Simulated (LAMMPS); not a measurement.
LAMMPS 22 Jul 2025, classical MD, ReaxFF (ffield.reax.ZnOH): ZnO, 2744 atoms.

| Quantity | Result |
|---|---|
| task | MD, nve |
| potential | ReaxFF, ffield.reax.ZnOH |
| copies of the repeat unit | 7×7×7 |
| shape (slab and sphere leave vacuum in the box) | bulk |
| temperature | 800 K |
| steps | 300 |
| timestep | 0.25 fs |
| neighbor skin | 2 Å |
| neigh_modify | every 1 delay 0 check yes |
| thermo | 100 |
| tolerance of fix qeq/reaxff | 1e-06 |
| newton | on (default) |
| atom_modify sort (bins of 2 Å where set) | 1000 (default) |
| comm_style | brick (default) |
| box | 22.8 × 39.4 × 36.4 Å |
| start | generated wurtzite lattice, warmed in an untimed run |
| compared values | energy and forces of the first step, drift over the run |

It runs on a single node (Arm Neoverse V2, 96 cores on 1 socket, no SMT, 1 L3 cache group).

Wall times, medians of two to five repeats, each run alone on the node (launch to exit). Processes are pinned to neighbouring cores unless said otherwise. Build: PyPI wheel: MPICH, OPENMP and OPT packages. Other compilers and libraries give other times. Scratch files lie in a memory file system. A preparatory run goes ahead and isn't timed.

Started as
```bash
# ahead of the timed run: OMP_NUM_THREADS=1 mpirun -np 48 lmp -in in.warm -log none -nocite
OMP_NUM_THREADS=1 mpirun -np 32 lmp -in in.lmp -log log.lammps -nocite
```
(32 ranks, suffix = none (plain styles) (default)) it takes 6.6 s and 0 neighbour list builds.

Q: What happens to the run time with suffix = omp?

A: About 7.6 s (3 runs within 1 %): 1.2× as long. The largest move is in pair forces (Pair): 5.0 s to 6.0 s. Change in the result: energy equal as printed, forces on 48 atoms under 0.001 meV/Å, drift of the total energy under 0.001 meV an atom.
